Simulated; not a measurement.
Terminations of the (110) surface of 3C silicon carbide, measured from the surface 'Cl on 1 of 2 dangling bonds, none on a one-bond C at depth 0.0 Å'. Atoms come from or go to: Cl: ½ Cl2(g), F: ½ F2(g), H: ½ H2(g), O: ½ O2(g). ΔE is the energy of forming the row's surface from that one (negative: more stable at these reservoirs); the vacuum level's shift is aligned on the shared bottom. No zero-point or thermal terms. These are constructed structures in small cells; real faces may alloy, dewet or reconstruct in larger ones, and not all known structures of the face are among them. Slabs of about 14 Å with all that they carry, Fermi-Dirac smearing of 0.025 eV. Bottom of the slabs: built like the top, H on every dangling bond, free. Relaxed from the named starts with such symmetry as they have, on meshes of like density; energies extrapolated to zero smearing; no spin-orbit coupling, no U. Spin-polarised runs, if any, are marked in brackets, and their order is one that fits the cell; the others ran without spin. A dash marks a value that is undefined for that row (no clear gap, or no work function of a gapped slab) or was not read reliably on its mesh.

All values below come from PBE (plane waves to 420 eV, PAW).

```json
[
 {"surface": "H on a one-bond Si at depth 0.0 Å, Cl on the other 1 dangling bonds", "atoms added per 1x1": "+1 H", "ΔE per 1x1 (eV)": "?", "shift of the vacuum level (eV)": "-0.23"},
 {"surface": "Cl on 1 of 2 dangling bonds, none on a one-bond C at depth 0.0 Å [spin, 1.0 μB a cell]", "atoms added per 1x1": "none", "ΔE per 1x1 (eV)": "0.00", "shift of the vacuum level (eV)": "0.00"},
 {"surface": "OH on every dangling bond", "atoms added per 1x1": "-1 Cl, +2 H, +2 O", "ΔE per 1x1 (eV)": "?", "shift of the vacuum level (eV)": "-0.81"},
 {"surface": "F on every dangling bond", "atoms added per 1x1": "-1 Cl, +2 F", "ΔE per 1x1 (eV)": "-5.23", "shift of the vacuum level (eV)": "1.75"},
 {"surface": "Cl on 1 of 2 dangling bonds, none on a one-bond Si at depth 0.0 Å [spin, 1.0 μB a cell]", "atoms added per 1x1": "none", "ΔE per 1x1 (eV)": "1.38", "shift of the vacuum level (eV)": "-0.49"}
]
```

What belongs in the gaps?


- H on a one-bond Si at depth 0.0 Å, Cl on the other 1 dangling bonds, ΔE per 1x1 (eV): 0.18
- OH on every dangling bond, ΔE per 1x1 (eV): -4.59
